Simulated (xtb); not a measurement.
xtb 6.7.1, GFN2-xTB: Mg(OMe)(amdMe)(dme) (C[O][Mg]12([N](C)C(C)=[N]->1C)<-[O](C)CC[O]->2C), 37 atoms. The geometry is a generated start, not checked to be a minimum at this level.

| Property | Value |
|---|---|
| method | GFN2-xTB |
| --acc | 1 (default) |
| --etemp (K) | 300 (default) |
| detailed input (--input) | none: ANC optimiser, Lindh (1995) Hessian, microcycle=20, maxdispl=1.0, hlow=0.01 (default) |
| basis functions | 88 |
| valence electrons | 88 |

The structure is relaxed from this start with --opt LEVEL for the levels crude, sloppy, loose, lax, normal, tight, vtight, extreme, once each. Up to the end of the extreme run atoms move by at most 0.78 Å along an axis.

**Question.** What is the loosest level that ends within 5 meV of the extreme run, and how many cycles does it take?

**Answer.** normal: 22 cycles against 88, ending 2.9 meV above.

| level | cycles | energy above the extreme run (meV) | gradient norm (eV/Å) |
|---|---|---|---|
| crude | 1 | 11 | 0.12 |
| sloppy | 1 | 11 | 0.12 |
| loose | 1 | 11 | 0.12 |
| lax | 1 | 11 | 0.12 |
| normal | 22 | 2.9 | 0.017 |
| tight | 46 | 0.52 | 0.016 |
| vtight | 80 | 0.018 | 0.0022 |
| extreme | 88 | — | 0.00100 |
